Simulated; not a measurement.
Starting structure for a constructed model of the (110) surface of bcc Ta, a layer of Au in place of the second plane (bottom of the slab: a bare face, its two planes held).

```
CELL_PARAMETERS angstrom
      2.87436     0.00000     0.00000
     -0.95812     2.70998     0.00000
      0.00000     0.00000    27.50000
ATOMIC_POSITIONS crystal
  Ta 0.50000 0.50000 0.29406
  Ta 0.00000 0.00000 0.37940
  Ta 0.50000 0.50000 0.46475
  Ta 0.00000 0.00000 0.55009
  Au 0.50000 0.50000 0.62801
  Ta 0.00000 0.00000 0.70594
```

Calculation: PBE (plane waves to 420 eV, PAW).

Set-up: 6 atoms, 11.3 Å thick at the start; mesh 14x14x1; 0.1 eV smearing; dipole correction on; 2 atoms held, the rest relaxed; symmetry of the start imposed; no spin, no spin-orbit, no U. Held atoms (counted from 1): 1, 2.

Problem. Which atoms move most when this structure relaxes, how far, and what energy is gained?

Solution. the energy falls by 0.25 eV. In PBE it lies 0.46 eV a 1x1 cell over the lowest computed structure of the same composition (a layer of Au in place of the third plane). Moves over a fifth of the largest (Å, atoms counted from 1):

```tsv
atom	Δx	Δy	Δz
Ta6	0.00	0.00	0.31
Au5	0.00	0.00	0.14
Ta4	0.00	0.00	-0.07
```

Path of the relaxation:

| step | E − E_final (eV) | largest force component (eV/Å) |
|---|---|---|
| 1 | 0.251 | 1.722 |
| 2 | 0.054 | 0.849 |
| 3 | 0.002 | 0.144 |
| 4 | 0.000 | 0.056 |
| 5 | 0.000 | 0.004 |
